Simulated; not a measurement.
## How far PBE and r2SCAN part for Mo, tensor shear ε_xy = −2.69 %

The parent structure is Mo in the bcc (W type) structure (space group Im-3m, No. 229; a = 3.161 Å; relaxed with 0.1 eV smearing). Axes: x, y, z lie along the cube axes.

(Cell as relaxed with PBE.)

Levels (PAW, earlier PAW set): PBE (420 eV, no SOC); r2SCAN (500 eV, spin-orbit coupling left out).

Each level relaxes its own structure.

```tsv
base	PBE	r2SCAN
volume per atom	15.79 Å³	15.65 Å³
lattice parameter a	3.161 Å	3.151 Å
band gap	zero	zero
```

Modification: tensor shear ε_xy = −2.69 % (engineering shear γ = -0.0538), atoms relaxed at fixed cell.

```tsv
quantity	PBE	r2SCAN
energy relative to the base (free energy F)	+14 meV/atom	(withheld)
stress (xx, yy, zz, yz, xz, xy; compression positive)	(0.5, 0.5, 0.7, 0.0, 0.0, 5.4) GPa	(withheld)
shortest interatomic distance	2.689 Å	(withheld)
```

What does r2SCAN give?


- energy relative to the base (free energy F), r2SCAN: +15 meV/atom
- stress (xx, yy, zz, yz, xz, xy; compression positive), r2SCAN: (0.5, 0.5, 0.7, 0.0, 0.0, 5.6) GPa
- shortest interatomic distance, r2SCAN: 2.680 Å

PBE's energy relative to the base lies 0.6 meV/atom below r2SCAN's; PBE's shortest interatomic distance lies 0.0085 Å above r2SCAN's (0.3 %). Neither level is exact; r2SCAN is the comparison here, not a measurement.

The cells carry an imposed strain or load. Stability against distortions was not tested. All final runs are without spin polarisation.
